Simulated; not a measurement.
Defect: La-vacancy pair (La on one host Mo site, one Mo site vacant) in MoN (P-6m2), neutral cell. All values below come from PBE, PAW (plane waves to 420 eV).

54-site cell at the relaxed PBE lattice, a 2×2×2 k-point mesh shifted by half a step along c, smearing 0.10 eV, spin-restricted, no finite-size correction. No zero-point or tunnelling terms. Spin-orbit coupling is left out. The host's phase is taken as given; its stability against other phases was not computed. Forms of the defect that were not tried may lie lower.

Barriers: single points on a 4×4×4 k-point mesh shifted by half a step along c at the bands' geometries (they differ from the bands' own by up to 0.10 eV, and are uncertain by about as much).

The step: La and the vacancy change places (La-vacancy distance between ideal sites 2.85 Å throughout). Atoms about the jump, Cartesian Å from the middle of the jump, before and after:

```csv
atom,x0,y0,z0,x1,y1,z1
La1,0.00,0.00,-1.10,0.00,0.00,1.10
N2,-1.71,0.99,0.04,-1.71,0.99,-0.04
N3,0.00,-1.98,0.04,0.00,-1.98,-0.04
N4,1.71,0.99,0.04,1.71,0.99,-0.04
Mo5,-2.99,0.03,-1.44,-2.90,0.01,-1.44
Mo6,-1.47,-2.60,-1.44,-1.44,-2.51,-1.44
Mo7,-2.90,0.01,1.44,-2.99,0.03,1.44
Mo8,-1.46,2.50,1.44,-1.52,2.57,1.44
Mo9,-1.52,2.57,-1.44,-1.46,2.50,-1.44
Mo10,-1.44,-2.51,1.44,-1.47,-2.60,1.44
Mo11,1.47,-2.60,-1.44,1.44,-2.51,-1.44
Mo12,1.46,2.50,1.44,1.52,2.57,1.44
Mo13,1.52,2.57,-1.44,1.46,2.50,-1.44
Mo14,2.99,0.03,-1.44,2.90,0.01,-1.44
Mo15,1.44,-2.51,1.44,1.47,-2.60,1.44
Mo16,2.90,0.01,1.44,2.99,0.03,1.44
N17,-2.86,-1.65,0.07,-2.86,-1.65,-0.07
N18,0.00,3.30,0.07,0.00,3.30,-0.07
N19,2.86,-1.65,0.07,2.86,-1.65,-0.07
N20,-1.45,0.84,2.92,-1.49,0.86,2.94
N21,0.00,-1.72,-2.94,0.00,-1.67,-2.92
N22,1.45,0.84,2.92,1.49,0.86,2.94
N23,-1.49,0.86,-2.94,-1.45,0.84,-2.92
N24,0.00,-1.67,2.92,0.00,-1.72,2.94
N25,1.49,0.86,-2.94,1.45,0.84,-2.92
```

Question: Give the saddle-point geometry and the barrier.

Answer: 
```json
[
 {"atom": "La1", "x": "0.00", "y": "0.00", "z": "0.00"},
 {"atom": "N2", "x": "-1.86", "y": "1.08", "z": "0.00"},
 {"atom": "N3", "x": "0.00", "y": "-2.15", "z": "0.00"},
 {"atom": "N4", "x": "1.86", "y": "1.08", "z": "0.00"},
 {"atom": "Mo5", "x": "-2.94", "y": "0.02", "z": "-1.45"},
 {"atom": "Mo6", "x": "-1.45", "y": "-2.55", "z": "-1.45"},
 {"atom": "Mo7", "x": "-2.94", "y": "0.02", "z": "1.44"},
 {"atom": "Mo8", "x": "-1.48", "y": "2.54", "z": "1.44"},
 {"atom": "Mo9", "x": "-1.48", "y": "2.54", "z": "-1.45"},
 {"atom": "Mo10", "x": "-1.45", "y": "-2.55", "z": "1.44"},
 {"atom": "Mo11", "x": "1.45", "y": "-2.55", "z": "-1.45"},
 {"atom": "Mo12", "x": "1.49", "y": "2.54", "z": "1.44"},
 {"atom": "Mo13", "x": "1.49", "y": "2.54", "z": "-1.45"},
 {"atom": "Mo14", "x": "2.94", "y": "0.02", "z": "-1.45"},
 {"atom": "Mo15", "x": "1.45", "y": "-2.55", "z": "1.44"},
 {"atom": "Mo16", "x": "2.94", "y": "0.02", "z": "1.44"},
 {"atom": "N17", "x": "-2.84", "y": "-1.64", "z": "0.00"},
 {"atom": "N18", "x": "0.00", "y": "3.29", "z": "0.00"},
 {"atom": "N19", "x": "2.84", "y": "-1.64", "z": "0.00"},
 {"atom": "N20", "x": "-1.45", "y": "0.84", "z": "2.92"},
 {"atom": "N21", "x": "0.00", "y": "-1.67", "z": "-2.92"},
 {"atom": "N22", "x": "1.45", "y": "0.84", "z": "2.92"},
 {"atom": "N23", "x": "-1.45", "y": "0.84", "z": "-2.92"},
 {"atom": "N24", "x": "0.00", "y": "-1.67", "z": "2.92"},
 {"atom": "N25", "x": "1.45", "y": "0.84", "z": "-2.92"}
]
```
It lies 0.93 eV above the start and 0.93 eV above the end. The saddle point's order was not checked, and it lies on a symmetry element of the cell, where a band can be held.
